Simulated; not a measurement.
A structure of GaS on SnS2 (SnS2 octahedral (1T); layers strained to one cell) off equilibrium:

```yaml
crystal:
  lattice:
    - [3.66429, 0.00000, 0.00000]
    - [-1.83214, 3.17337, 0.00000]
    - [0.00000, 0.00000, 28.70000]
  atoms:
    - { symbol: S, position: [0.66667, 0.33333, 0.31359] }
    - { symbol: Sn, position: [0.00000, 0.00000, 0.36516] }
    - { symbol: S, position: [0.33333, 0.66667, 0.41672] }
    - { symbol: S, position: [0.66667, 0.33333, 0.52474] }
    - { symbol: Ga, position: [0.33333, 0.66667, 0.56272] }
    - { symbol: Ga, position: [0.33333, 0.66667, 0.64843] }
    - { symbol: S, position: [0.66667, 0.33333, 0.68641] }
```

Computed with PBE+D3(BJ) (plane waves to 420 eV, PAW). No spin–orbit coupling. Its k-point mesh 9×9×1, Fermi–Dirac width 0.01 eV. A dipole correction is on.

**Question.** What forces act on the atoms (eV/Å, in the order given)?

**Answer.** 
```tsv
atom	Fx	Fy	Fz
S1	0.000	0.000	-0.035
Sn2	0.000	0.000	0.029
S3	0.000	0.000	0.040
S4	0.000	0.000	0.265
Ga5	0.000	0.000	-0.235
Ga6	0.000	0.000	0.198
S7	0.000	0.000	-0.263
```
